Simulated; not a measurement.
Input and output of a self-consistent single point for SrZn2 (Imma, 6 atoms in the cell) (unnamed code).

Level of theory: LDA (PW92), PAW files made with PBE (plane waves; the unnamed code).

```
SrZn2
1.0
   -2.37608     3.87441     3.83995
    2.37608    -3.87441     3.83995
    2.37608     3.87441    -3.83995
Sr Zn
2 4
Direct
  0.30347   0.05347   0.25000
  0.69653   0.94653   0.75000
  0.73249   0.66359   0.06890
  0.26751   0.33641   0.93110
  0.09469   0.66359   0.43110
  0.90531   0.33641   0.56890
```

Reference input (self-consistent single point, DFT, PBEsol, plane waves, PAW files made with PBE): kpoints.mp_grid.grid = 4 4 4; hamiltonian.xc = pbesol; hamiltonian.pseudopotentials = {kind: paw} (an earlier, softer set of the program's PAW files); scf.occupations.method = gaussian; scf.occupations.width = 0.01 Ry. This run's input differs from it in these lines:

Unnamed-code input:
```diff
@@ -15,3 +15,3 @@
 hamiltonian:
-  xc: pbesol
+  xc: lda
   pseudopotentials: { paw: { folder: ./paw }, kind: paw }
```

Output (repeated stretches shortened):

```
SCF iter   1: F=—  HF=-19878.097380 eV  |F-HF|=—  |Δ(HF+E_count)|=         —  Δρ=9.46e-2  dr2=1.21e1  ethr=3.10e-3  ⟨swp⟩=10.6  Hψ=4325  notcnv=0
all-band conjugate gradients solve this SCF's bands
preconditioner: auto → Kerker (q_TF=auto, 2.415 Å⁻¹)
SCF iter   2: F=—  HF=-19875.808972 eV  |F-HF|=—  |Δ(HF+E_count)|=    2.29e0  Δρ=3.56e-2  dr2=1.23e0  ethr=3.10e-3  ⟨swp⟩=3.7  Hψ=1558  notcnv=0  defer=25
   [... lines left out ...]
SCF iter   7: F=—  HF=-19874.953672 eV  |F-HF|=—  |Δ(HF+E_count)|=   1.25e-4  Δρ=6.12e-5  dr2=9.21e-6  ethr=7.16e-7  ⟨swp⟩=2.2  Hψ=1195  notcnv=0  defer=25
SCF iter   8: F=—  HF=-19874.953675 eV  |F-HF|=—  |Δ(HF+E_count)|=   2.60e-6  Δρ=2.37e-5  dr2=1.17e-6  ethr=1.35e-8  ⟨swp⟩=2.3  Hψ=1322  notcnv=0  defer=25
SCF iter   9: F=—  HF=-19874.953675 eV  |F-HF|=—  |Δ(HF+E_count)|=  3.02e-10  Δρ=6.70e-6  dr2=1.02e-7  ethr=1.72e-9  ⟨swp⟩=2.1  Hψ=1128  notcnv=0  defer=25
SCF iter  10: F=-19874.953675 eV  HF=-19874.953675 eV  |F-HF|=1.92e-9  |Δ(HF+E_count)|=   1.52e-8  Δρ=1.22e-6  dr2=4.45e-9  ethr=1.47e-10  ⟨swp⟩=14.6  Hψ=3788  notcnv=0
SCF 1 converged in 10 iterations: F = -19874.953675 eV  dr2 = 4.45e-9
Free energy (F): -19874.953675 eV
Internal energy: -19874.921013 eV  (E = F + TS)
E sigma→0 (E₀):  -19874.937344 eV
Entropy (-TS):   -0.032661 eV (-5.444 meV/atom)
Fermi energy:    8.239004 eV
--- Forces (eV/Å), atoms counted from 1 ---
  atom   1  Sr     0.00000000     0.00000000    -0.09980075
  atom   2  Sr     0.00000000     0.00000000     0.09980075
  atom   3  Zn     0.00000000    -0.03884812     0.06263017
  atom   4  Zn     0.00000000     0.03884812    -0.06263017
  atom   5  Zn     0.00000000     0.03884812     0.06263017
  atom   6  Zn     0.00000000    -0.03884812    -0.06263017
--- Stress (GPa, compression-positive) ---
       -3.773449       0.000000       0.000000
        0.000000      -4.328418       0.000000
        0.000000       0.000000      -3.753877
  P = ⅓ Tr σ = -3.9519 GPa (-39.519 kbar)
  The stress holds the Pulay correction. Without it, at fixed plane waves, as pw.x and ABINIT print it: P = -3.9731 GPa
```

The run converged in 10 iterations. Against the reference run the pressure goes from -1.84 to -3.95 GPa and the largest force goes from 0.079 to 0.100 eV/Å.

The starting cell comes from a database of computed structures (which also holds hypothetical and non-ambient phases and stackings), without a prior relaxation at this level. Its lattice was rescaled by a random factor within 2.5 % of one. With a pressure of about -4 GPa the cell is away from its equilibrium volume at this level. The unnamed code's pressure includes its estimate of the finite-basis (Pulay) stress.
